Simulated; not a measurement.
# KNbO3 under a change: biaxial strain −0.15 %, plane normal [001], relaxed out of plane

The reference is KNbO$_{3}$ in the cubic perovskite structure (space group Pm-3m, No. 221; a = 3.996 Å). Axes: x, y, z lie along the cube axes.

Now apply this change: biaxial strain −0.15 %, plane normal [001], relaxed out of plane (Cartesian); in-plane vectors clamped, the third vector and the atoms free.

Calculations: DFT with r2SCAN, PAW potentials and a 500 eV plane-wave cutoff, scalar-relativistic without spin-orbit coupling. Settings: 8×8×8 k-points, 0.05 eV Fermi–Dirac smearing.

The volume per atom drops by 0.03 Å³, from 12.76 Å³ to 12.73 Å³ and the space group goes from Pm-3m (No. 221) to P4/mmm (No. 123). The shortest interatomic distance decreases by 0.3 pm (199.8 pm → 199.5 pm) and the energy stays essentially unchanged. The pressure (mean of the normal stresses, compression positive) increases by 0.47 GPa, from 0.01 GPa to 0.48 GPa and the band gap is still 1.95 eV. The gap character comes out as indirect, A → Γ and the smallest direct gap is still 2.63 eV. The out-of-plane strain amounts to +0.06 % and the mean in-plane stress (compression positive) comes out as +0.7 GPa.

Stability against distortions was not tested. Many cubic perovskites are stable only at high temperature; tilts and polar distortions were not tested. This is not the structure that KNbO3 has at room temperature and ambient pressure. k-point labels follow each cell's own Brillouin zone.
